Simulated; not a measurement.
Base system: LiNbO₃ (space group R3c, No. 161).

```
LiNbO3
1.0
    2.59494     1.49819     4.67151
   -2.59494     1.49819     4.67151
    0.00000    -2.99637     4.67151
Li Nb O
2 2 6
Cartesian
  0.00000   0.00000   3.93440
  0.00000   0.00000  10.94166
  0.00000   0.00000  14.00754
  0.00000   0.00000   7.00028
 -0.64222  -1.45867   5.54442
  1.58436   0.17315   5.54442
 -0.94213   1.28552   5.54442
 -1.65280  -0.21267   7.88018
  0.64222   1.53770   7.88018
  1.01058  -1.32503   7.88018
```

Cartesian axes are those of the cell as printed.

Calculations: plane-wave PAW DFT at the PBE level (unnamed code 420 eV), no spin-orbit coupling.

One thing is altered: an isotropic linear strain of −2.25 %, atoms relaxed at fixed cell.

Task: Predict the stress tensor and what it implies for the stiffness.

Result: Stress of the strained cell less that of the base (GPa, compression positive):
```
   8.22    0.00    0.00
   0.00    8.22    0.00
   0.00    0.00    8.92
```

Then B = −ΔP/(ΔV/V₀) with ΔV/V₀ = -0.0660 gives secant stiffness values (nonlinear terms included at this strain): B (at held cell shape, above the free-shape value) ≈ 128 GPa.

As a check, the harmonic strain energy −½ V₀ Δσ:ε is 19 meV/atom; the computed energy rise is 18 meV/atom.

Whether these cells are dynamically stable was not tested.
